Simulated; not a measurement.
Response to strain in ZrC

The reference is ZrC in the rock salt structure (space group Fm-3m, No. 225; a = 4.6691 Å; relaxed with 0.1 eV smearing). Axes: x, y, z lie along the cube axes.

Strains are applied to the cell and any free atomic positions relax; under biaxial strain the out-of-plane vector relaxes too.

Calculations: plane-wave PAW DFT at the PBEsol level (unnamed code 420 eV), scalar-relativistic without spin-orbit coupling.

Candidates:
(a) biaxial strain +0.50 %, plane normal [001], relaxed out of plane
(b) biaxial strain −0.50 %, plane normal [001], relaxed out of plane
(c) biaxial strain +1.50 %, plane normal [001], relaxed out of plane
(d) biaxial strain −1.50 %, plane normal [001], relaxed out of plane

Question: Order them by out-of-plane strain, highest first.

Answer: (d) biaxial strain −1.50 %, plane normal [001], relaxed out of plane (+0.65 %), (b) biaxial strain −0.50 %, plane normal [001], relaxed out of plane (+0.21 %), (a) biaxial strain +0.50 %, plane normal [001], relaxed out of plane (-0.21 %), (c) biaxial strain +1.50 %, plane normal [001], relaxed out of plane (-0.62 %)

Whether these cells are dynamically stable was not tested. All final runs are without spin polarisation.
